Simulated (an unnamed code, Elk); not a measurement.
An unnamed-code input for a self-consistent single point of Nb₆AlGe (Pm-3, 8 atoms in the cell) (DFT, PBEsol, plane waves, PAW files made with PBE):

Unnamed-code input:
```yaml
crystal:
  lattice:
    - [5.217681, 0.000000, 0.000000]
    - [0.000000, 5.217681, 0.000000]
    - [0.000000, 0.000000, 5.217681]
  atoms:
    - { symbol: Al, position: [0.500000, 0.500000, 0.500000] }
    - { symbol: Nb, position: [0.000000, 0.500000, 0.749950] }
    - { symbol: Nb, position: [0.000000, 0.500000, 0.250050] }
    - { symbol: Nb, position: [0.749950, 0.000000, 0.500000] }
    - { symbol: Nb, position: [0.250050, 0.000000, 0.500000] }
    - { symbol: Nb, position: [0.500000, 0.749950, 0.000000] }
    - { symbol: Nb, position: [0.500000, 0.250050, 0.000000] }
    - { symbol: Ge, position: [0.000000, 0.000000, 0.000000] }
kpoints:
  mp_grid: { grid: [5, 5, 5] }
hamiltonian:
  xc: pbesol
  pseudopotentials: { paw: { folder: ./paw }, kind: paw }
scf:
  occupations: { method: fermi_dirac, width: 0.1 }
output:
  forces: true
  eigenvalues: true
  stress: true
```

Write the same calculation as an input for Elk.

This is the input that was run; spellings and numerical settings could be chosen otherwise.

```
tasks
  0

xctype
  22

tforce
  .true.

rgkmax
  7.5

gmaxvr
  18.0

lmaxapw
  10

lmaxo
  8

nxlo
  2

lorbcnd
  .true.

lradstp
  2

nrmtscf
  2.0

lmaxi
  4

swidth
  0.00367493

maxscl
  100

avec
    9.8599880957    0.0000000000    0.0000000000
    0.0000000000    9.8599880957    0.0000000000
    0.0000000000    0.0000000000    9.8599880957

sppath
  'species/'

atoms
  3
  'Al.in'
  1
  0.5000000000  0.5000000000  0.5000000000    0.0 0.0 0.0
  'Nb.in'
  6
  0.0000000000  0.5000000000  0.7499500000    0.0 0.0 0.0
  0.0000000000  0.5000000000  0.2500500000    0.0 0.0 0.0
  0.7499500000  0.0000000000  0.5000000000    0.0 0.0 0.0
  0.2500500000  0.0000000000  0.5000000000    0.0 0.0 0.0
  0.5000000000  0.7499500000  0.0000000000    0.0 0.0 0.0
  0.5000000000  0.2500500000  0.0000000000    0.0 0.0 0.0
  'Ge.in'
  1
  0.0000000000  0.0000000000  0.0000000000    0.0 0.0 0.0

ngridk
  5 5 5
```

The Elk input gives energy, eigenvalues and forces, but not the stress that the unnamed-code input also asks for. Basis, cutoffs, solver keys and any potentials are the target program's own. This input uses DFT, PBEsol, all-electron FP-LAPW, Elk's shipped species files, APW+lo basis with extra local orbitals.

The starting cell comes from a database of computed structures (which also holds hypothetical and non-ambient phases and stackings), without a prior relaxation at this level. Its lattice was rescaled by a random factor within 2.5 % of one.
